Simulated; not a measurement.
Start of a relaxation of PtTe2 on PtTe2 on PtTe2 (PtTe2 octahedral (1T); facing atoms over hollows or bridges):

```yaml
crystal:
  lattice:
    - [3.97348, 0.00000, 0.00000]
    - [-1.98674, 3.44113, 0.00000]
    - [0.00000, 0.00000, 32.54000]
  atoms:
    - { symbol: Te, position: [0.66667, 0.33333, 0.27658] }
    - { symbol: Pt, position: [0.00000, 0.00000, 0.31930] }
    - { symbol: Te, position: [0.33333, 0.66667, 0.36202] }
    - { symbol: Te, position: [0.00000, 0.00000, 0.45728] }
    - { symbol: Pt, position: [0.66667, 0.33333, 0.50000] }
    - { symbol: Te, position: [0.33333, 0.66667, 0.54272] }
    - { symbol: Te, position: [0.66667, 0.33333, 0.63798] }
    - { symbol: Pt, position: [0.00000, 0.00000, 0.68070] }
    - { symbol: Te, position: [0.33333, 0.66667, 0.72342] }
```

Level of theory: PBE+D3(BJ) (plane waves to 420 eV, PAW). Spin–orbit coupling is left out. Its k-point mesh 12×12×1, Fermi–Dirac width 0.05 eV. A dipole correction is on.

Held fixed: the whole cell; free forces relaxed under 0.012 eV/Å.

**Question.** What does it relax into, and how much energy is released?

**Answer.** The energy falls by 0.126 eV, and the end has space group P3m1, which the start had and the run cannot lower; the largest move of an atom within the cell is 0.381 Å (Te3).

```yaml
crystal:
  lattice:
    - [3.97348, 0.00000, 0.00000]
    - [-1.98674, 3.44113, 0.00000]
    - [0.00000, 0.00000, 32.54000]
  atoms:
    - { symbol: Te, position: [0.66667, 0.33333, 0.28692] }
    - { symbol: Pt, position: [0.00000, 0.00000, 0.33056] }
    - { symbol: Te, position: [0.33333, 0.66667, 0.37373] }
    - { symbol: Te, position: [0.00000, 0.00000, 0.45706] }
    - { symbol: Pt, position: [0.66667, 0.33333, 0.50004] }
    - { symbol: Te, position: [0.33333, 0.66667, 0.54350] }
    - { symbol: Te, position: [0.66667, 0.33333, 0.62638] }
    - { symbol: Pt, position: [0.00000, 0.00000, 0.66914] }
    - { symbol: Te, position: [0.33333, 0.66667, 0.71267] }
```
